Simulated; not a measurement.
Start from BP in the zinc blende structure (space group F-43m, No. 216; a = 4.548 Å). Axes: x, y, z lie along the cube axes.

Computed with PBE (PAW; 420 eV plane waves; without spin-orbit coupling), earlier PAW set.

Base values:

```
Property                         Value
-----------------------------  -------
Shortest interatomic distance  1.969 Å
```

One thing is altered: uniaxial strain ε_zz = −1.31 %, all other strain components held at zero; the atoms relax in the strained cell.

Question: Predict the new stress.

Answer: The stress (xx, yy, zz, yz, xz, xy; compression positive) is (1.03, 1.03, 4.51, 0.00, 0.00, 0.00) GPa.

Question: How does this affect the hole mass?

Answer: The hole mass is 0.35 mₑ along z, 0.25 mₑ across (at Γ).

Question: Estimate the effect on the shortest interatomic distance.

Answer: The shortest interatomic distance shrinks by 0.0086 Å, from 1.969 Å to 1.961 Å.

Question: How does this affect the energy relative to the base?

Answer: The energy grows by 2.2 meV/atom.

The levels and masses belong to the bands next to the band gap. Effective masses come from finite differences of ±0.01 Å⁻¹. Whether these cells are dynamically stable was not tested.
